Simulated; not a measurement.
An input (PBEsol-D3(BJ), PAW, cutoff 420 eV, scalar-relativistic without spin-orbit coupling):

Input:
```yaml
crystal:
  lattice:
    - [10.0962938517, 0, 0]
    - [0, 3.6804313909, 0]
    - [0, 0, 3.7648362716]
  atoms:
    - { symbol: Sn, position: [0.6156711482, 0.75, 0.4999784042] }
    - { symbol: Sn, position: [0.8843288518, 0.25, -0.0000215958] }
    - { symbol: Sn, position: [0.3843288518, 0.25, 0.5000215958] }
    - { symbol: Sn, position: [0.1156711482, 0.75, 1.0000215958] }
    - { symbol: S, position: [0.3630912155, 0.75, 1.0000246351] }
    - { symbol: S, position: [0.1369087845, 0.25, 0.5000246351] }
    - { symbol: S, position: [0.6369087845, 0.25, -0.0000246351] }
    - { symbol: S, position: [0.8630912155, 0.75, 0.4999753649] }
basis: { ecutwfc: 420, ecutrho_ratio: 4, xc_grid: 2, fft_grid_basis: typed }
kpoints: { mp_grid: { grid: [3, 8, 8] } }
hamiltonian:
  xc: pbesol
  dispersion: d3bj
  pseudopotentials: { kind: paw }
scf: { occupations: { method: fermi_dirac, width: 0.05 } }
relax: { f_tol: 0.01, max_steps: 60, cell: { stress_tol: 0.02, p_target: 30 } }
output: { forces: true, stress: true }
checkpoint: { write: state.ck, write_every: 1000 }
```

**Question.** Which symmetry and how many k-points will the program report, and about how many plane waves at Γ?

**Answer.** Space group Pnma (ITA 62) with 8 operations, k-points 50 of 192, and 2721 plane waves at Γ. Pnma is what the program finds at its very tight distance tolerance of 5.2e-5 Å. Within 0.01 Å the structure is Cmcm (No. 63), both as read and after relaxation.

A case with no gap was solved on a k-mesh chosen for an insulator, which is coarse for it. Load acts through the strain it causes; cell and atoms are relaxed under it. No phonon test of stability was made. No other phases were tried under pressure. All final runs are without spin polarisation. Along this pressure series the structure jumps between pressure 4.5 GPa and pressure 9 GPa; cells beyond that are another form of it. The cell was made from SnS in the GeS type structure (space group Pnma, No. 62) by this change: pressure 30 GPa.
